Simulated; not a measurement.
## ZnSiP2: band gap against strain

ZnSiP2 (chalcopyrite, I-42d, 19.341 Å³/atom at rest, c along z) under an equal strain ε along all three axes. PBE in a plane-wave DFT program (PAW, default set), 420 eV, 9×9×9 Γ-centred mesh, Fermi-Dirac smearing 0.05 eV; ions are relaxed within the symmetry of each cell. Gaps are the smallest over the k-mesh and a band path, without spin-orbit coupling; in all rows the valence edge lies at Γ and the conduction edge at Γ.

Here s stands for strain and Eg for gap.

```
strain (%)  gap (eV)
----------  --------
0.00           1.357
0.75           1.409
1.50           1.459
2.25           1.507
3.00               ?
```

Problem. Fit Eg against s with a straight line, and predict the withheld value at s = 3.00.

Solution. Means: s 1.1250, Eg 1.4330. About the means, the sum of products is 0.18750 and the sum of squares of s is 2.8125; the slope is their ratio. Least squares gives Eg = 1.3580 + 0.06667·s. Residuals (row less fit): -0.0010, 0.0010, 0.0010, -0.0010; standard error 0.0014 (degrees of freedom: 2). Over these rows the gap moves by 6.7 ± 0.08 eV per unit strain, or 2.2 eV per unit of ln V. At the withheld row, Eg = 1.3580 + 0.06667 × 3.00 = 1.5580 eV. The calculation gives 1.552 eV, 0.0060 eV below the prediction (3.1 % of the range of Eg over all five rows, the withheld one included). The row lies outside the fitted rows, so this is an extrapolation. From the scatter of the fitted rows alone, a prediction at this place has a standard error of 0.0022 eV, so the miss is 2.7 times that.

One order more, fitted to all 5 runs of the series, follows each within 0.001, so the miss is the next term of a smooth law. Rows are the converged runs of the series near zero and its far end; series whose fitted rows scatter by over a few per cent of the range, as at a crossing or softening among them, aren't shown in this form. Most that stay on the fit to the last digits aren't either.
